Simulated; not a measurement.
Base system: YN in the rock salt structure (space group Fm-3m, No. 225; a = 4.856 Å).

Levels (PAW, earlier PAW set): PBEsol (420 eV, no spin-orbit coupling); HSE06 (420 eV, scalar-relativistic without spin-orbit coupling).

Its gap is 0.07 eV with PBEsol and 1.05 eV with HSE06.

The change: full substitution Y → Al, then cell and atoms are relaxed.

With PBEsol the gap becomes 4.55 eV.

Problem. If the HSE06 correction stayed the same, what would the HSE06 gap be, and what does the HSE06 run give?

Solution. A rigid correction of +0.98 eV gives 5.53 eV. The HSE06 run gives 6.03 eV, so the correction itself changes by +0.50 eV.

Single points use the geometry relaxed with PBEsol. HSE06 gaps are upper bounds (no full band path). No phonon test of stability was made. For AlN in this form, whether it has been made was not checked. This is not the structure that AlN has at room temperature and ambient pressure. A zero or small gap of YN can be the functional's error rather than a property of the material.
